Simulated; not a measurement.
Take PbTe in the rock salt structure (space group Fm-3m, No. 225; a = 6.4421 Å) as the base. Axes: x, y, z lie along the cube axes.

All numbers come from PBEsol, spin-orbit coupling left out.

Strains are applied to the cell and any free atomic positions relax; under biaxial strain the out-of-plane vector relaxes too.

One change was made to it. Results:

```json
[
 {"quantity": "band gap", "base": "0.65 eV", "after": "0.58 eV"},
 {"quantity": "volume per atom", "base": "33.42 Å³", "after": "33.30 Å³"},
 {"quantity": "pressure (mean of the normal stresses, compression positive)", "base": "0.01 GPa", "after": "0.17 GPa"}
]
```

Problem. Name the change that was made.
A) biaxial strain −1.25 %, plane normal [111], relaxed out of plane
B) biaxial strain −0.83 %, plane normal [111], relaxed out of plane
C) biaxial strain +2.08 %, plane normal [111], relaxed out of plane
D) biaxial strain −0.42 %, plane normal [111], relaxed out of plane
E) biaxial strain −2.50 %, plane normal [111], relaxed out of plane

Solution. D, biaxial strain −0.42 %, plane normal [111], relaxed out of plane. For comparison, the band gap in the other runs: biaxial strain −2.50 %, plane normal [111], relaxed out of plane gives 0.18 eV; biaxial strain +2.08 %, plane normal [111], relaxed out of plane gives 0.41 eV; biaxial strain −0.83 %, plane normal [111], relaxed out of plane gives 0.51 eV; biaxial strain −1.25 %, plane normal [111], relaxed out of plane gives 0.43 eV.

Spin-orbit coupling, missing from the scalar runs, can matter with Pb and Te. No phonon test of stability was made. A zero or small gap of PbTe under biaxial strain −2.50 %, plane normal [111], relaxed out of plane can be the functional's error rather than a property of the material.
